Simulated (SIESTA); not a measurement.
Worked example: relaxation of cell and atoms of MgSbF6 (R-3, 8 atoms in the cell) in SIESTA.

Level of theory: GGA PBEsol, numerical atomic orbitals DZP, PseudoDojo PBEsol standard norm-conserving potentials (rewritten from UPF to PSML) (SIESTA).

```xyz
8
Lattice="2.7697 1.5991 4.7241 -2.7697 1.5991 4.7241 0.0000 -3.1982 4.7241" Properties=species:S:1:pos:R:3 pbc="T T T"
Mg     0.0000     0.0000     7.0861
Sb     0.0000     0.0000     0.0000
F      1.6281     0.3569     5.9236
F     -1.6281    -0.3569     8.2486
F     -1.1232     1.2315     5.9236
F      1.1232    -1.2315     8.2486
F     -0.5050    -1.5885     5.9236
F      0.5050     1.5885     8.2486
```

Reference input (self-consistent single point, DFT, GGA PBEsol, numerical atomic orbitals DZP, PseudoDojo PBEsol standard norm-conserving potentials (rewritten from UPF to PSML)): XC.functional = GGA; XC.authors = PBEsol; potentials = PseudoDojo PBEsol standard; PAO.BasisSize = DZP; PAO.EnergyShift = 0.01 Ry; MeshCutoff = 300 Ry; kgrid.MonkhorstPack = 5 5 5; OccupationFunction = MP; OccupationMPOrder = 0; ElectronicTemperature = 272 meV; MaxSCFIterations = 150; SCF.Mixer.Method = Pulay. This run's input differs from it in these lines:

```diff
@@ -49,2 +49,7 @@
 Diag.ParallelOverK           true
+MD.TypeOfRun                 CG
+MD.Steps                     40
+MD.MaxForceTol               0.02 eV/Ang
+MD.VariableCell              true
+MD.MaxStressTol              0.05 GPa
 WriteForces                  true
```

Output (repeated stretches shortened):

```
        iscf     Eharris(eV)        E_KS(eV)     FreeEng(eV)     dDmax    Ef(eV) dHmax(eV)
   scf:    1    -8093.636248    -8091.552281    -8091.661592  1.785955 -4.456887  9.314912
   scf:    2    -8095.033645    -8093.479590    -8093.590957  0.094412 -4.726798  5.787268
   scf:    3    -8094.528040    -8094.214415    -8094.328069  0.104397 -5.098213  2.371505
   scf:    4    -8094.279531    -8094.257120    -8094.373050  0.040385 -5.515780  0.566392
   scf:    5    -8094.231316    -8094.253563    -8094.369639  0.016914 -5.539279  0.435435
   scf:    6    -8094.260579    -8094.262883    -8094.378880  0.014508 -5.529019  0.132189
   scf:    7    -8094.264665    -8094.264052    -8094.380101  0.002602 -5.532521  0.019301
   scf:    8    -8094.264086    -8094.264076    -8094.380128  0.000450 -5.532521  0.001991
   scf:    9    -8094.264064    -8094.264070    -8094.380128  0.000083 -5.532583  0.000138
   scf:   10    -8094.264068    -8094.264069    -8094.380128  0.000008 -5.532561  0.000082
SCF Convergence by DM+H criterion
max |DM_out - DM_in|         :     0.0000075928
max |H_out - H_in|      (eV) :     0.0000820601
SCF cycle converged after 10 iterations

Using DM_out to compute the final energy and forces

siesta: E_KS(eV) =            -8094.2641

siesta: E_KS - E_eggbox =     -8094.2641

siesta: Atomic forces (eV/Ang):
     1   -0.000000   -0.000000    0.000000
   [... lines left out ...]
siesta: Pressure (static):        -54.83857222  kBar
siesta: Pressure (total):        -54.83857222  kBar
No target stress found, assuming hydrostatic MD.TargetPressure.
Target stress (kBar)
outcell: Cell volume (Ang**3)        :     97.9035
        iscf     Eharris(eV)        E_KS(eV)     FreeEng(eV)     dDmax    Ef(eV) dHmax(eV)
siesta: Pressure (static):          0.68292002  kBar
siesta: Pressure (total):          0.68292002  kBar
outcell: Cell volume (Ang**3)        :     97.9035
siesta: FreeEng =     -8094.873621
   [... lines left out ...]
siesta:      7   -0.026608   -0.018231    0.018102
siesta:      8    0.013391    0.069997    0.026383
siesta: ----------------------------------------
siesta:    Tot    0.000011   -0.000009   -0.007416

siesta: Stress tensor (static) (eV/Ang**3):
siesta:     0.000114    0.000011    0.000011
siesta:     0.000011    0.000102   -0.000010
siesta:     0.000011   -0.000010   -0.001495

siesta: Constrained stress tensor (static) (eV/Ang**3):
siesta:     0.000114    0.000011    0.000011
siesta:     0.000011    0.000102   -0.000010
siesta:     0.000011   -0.000010   -0.001495

siesta: Cell volume =         97.903546 Ang**3

siesta: Pressure (static):
siesta:                Solid            Molecule  Units
siesta:           0.00000464         -0.00004657  Ry/Bohr**3
siesta:           0.00042625         -0.00427590  eV/Ang**3
siesta:           0.68292002         -6.85073962  kBar
```

The relaxation ended unconverged at its limit of 40 steps, with a largest force of 0.13 eV/Å against the target of 0.02 eV/Å. The run was made without spin polarisation, although the cell holds an odd number of valence electrons (67), so a magnetic state was not tried and may lie lower. 

The starting cell comes from a database of computed structures (which also holds hypothetical and non-ambient phases and stackings), without a prior relaxation at this level. Its lattice was rescaled by a random factor within 2.5 % of one. Values carry the incompleteness of an atom-centred basis.

Cost on one core of a shared machine: roughly 10 min.
